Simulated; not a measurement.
The reference is a 12-atom supercell of TiGe2 (space group Fddd, No. 70) at its relaxed geometry.

```
TiGe2
1.0
    0.00000     4.31004     4.37445
    5.03527     0.00000     0.00000
    0.00000     4.31004    -4.37445
Ti Ge
4 8
Direct
  0.50000   0.75000   0.00000
  0.00000   0.25000   0.50000
  0.00000   0.50000   0.00000
  0.50000   0.00000   0.50000
  0.33196   0.25000   0.83196
  0.83196   0.75000   0.33196
  0.66804   0.25000   0.16804
  0.16804   0.75000   0.66804
  0.66804   0.50000   0.66804
  0.16804   0.00000   0.16804
  0.33196   0.50000   0.33196
  0.83196   0.00000   0.83196
```

All numbers come from plane-wave PAW DFT at the r2SCAN level (unnamed code 500 eV), spin-orbit coupling left out, earlier PAW set.

Base values:

| Item | Value |
|---|---|
| Pressure | 0.0 GPa |

Now apply this change: one H atom is added in an open site, starting 1.62 Å from the nearest host atom, atoms relaxed at fixed cell, starting from a slightly rattled geometry.

How does this affect the largest displacement of a host atom from its site in the perfect cell?

The largest displacement of a host atom from its site in the perfect cell comes out as 0.17 Å.

What happens to the pressure?

The pressure goes from zero to 2.1 GPa.

In so small a cell the defect repeats every few ångströms: this is an ordered compound, not a dilute defect. All final runs are without spin polarisation. The defect cell is not spin-polarised.
